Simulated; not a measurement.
A structure of (CdS)6/(LaN)6 rock salt (001) superlattice on CdS (CdS held in this type, which need not be the stable form) off equilibrium:

```
CELL_PARAMETERS angstrom
      3.88570     0.00000     0.00000
      0.00000     3.88570     0.00000
      0.00000     0.00000    32.00218
ATOMIC_POSITIONS crystal
  Cd 0.00000 0.00000 0.00000
  S  0.50000 0.50000 0.00000
  Cd 0.50000 0.50000 0.08585
  S  0.00000 0.00000 0.08585
  Cd 0.00000 0.00000 0.17170
  S  0.50000 0.50000 0.17170
  Cd 0.50000 0.50000 0.25755
  S  0.00000 0.00000 0.25755
  Cd 0.00000 0.00000 0.34340
  S  0.50000 0.50000 0.34340
  Cd 0.50000 0.50000 0.42925
  S  0.00000 0.00000 0.42925
  La 0.00000 0.00000 0.51258
  N  0.50000 0.50000 0.51258
  La 0.50000 0.50000 0.59340
  N  0.00000 0.00000 0.59340
  La 0.00000 0.00000 0.67422
  N  0.50000 0.50000 0.67422
  La 0.50000 0.50000 0.75503
  N  0.00000 0.00000 0.75503
  La 0.00000 0.00000 0.83585
  N  0.50000 0.50000 0.83585
  La 0.50000 0.50000 0.91667
  N  0.00000 0.00000 0.91667
```

Method: PBE (plane waves to 420 eV, PAW). Spin–orbit coupling is left out. Its k-point mesh 8×8×1, Fermi–Dirac width 0.01 eV.

Task: What forces act on the atoms (eV/Å, in the order given), and what is the pressure?

Result: 
| atom | Fx | Fy | Fz |
|---|---|---|---|
| Cd1 | 0.000 | 0.000 | -0.775 |
| S2 | 0.000 | 0.000 | 1.917 |
| Cd3 | 0.000 | 0.000 | -0.028 |
| S4 | 0.000 | 0.000 | -0.082 |
| Cd5 | 0.000 | 0.000 | 0.014 |
| S6 | 0.000 | 0.000 | 0.002 |
| Cd7 | 0.000 | 0.000 | -0.014 |
| S8 | 0.000 | 0.000 | -0.002 |
| Cd9 | 0.000 | 0.000 | 0.028 |
| S10 | 0.000 | 0.000 | 0.082 |
| Cd11 | 0.000 | 0.000 | 0.775 |
| S12 | 0.000 | 0.000 | -1.917 |
| La13 | 0.000 | 0.000 | 0.762 |
| N14 | 0.000 | 0.000 | 0.672 |
| La15 | 0.000 | 0.000 | -0.329 |
| N16 | 0.000 | 0.000 | -0.016 |
| La17 | 0.000 | 0.000 | -0.036 |
| N18 | 0.000 | 0.000 | -0.018 |
| La19 | 0.000 | 0.000 | 0.036 |
| N20 | 0.000 | 0.000 | 0.018 |
| La21 | 0.000 | 0.000 | 0.329 |
| N22 | 0.000 | 0.000 | 0.016 |
| La23 | 0.000 | 0.000 | -0.762 |
| N24 | 0.000 | 0.000 | -0.672 |

Pressure: -1.73 GPa.
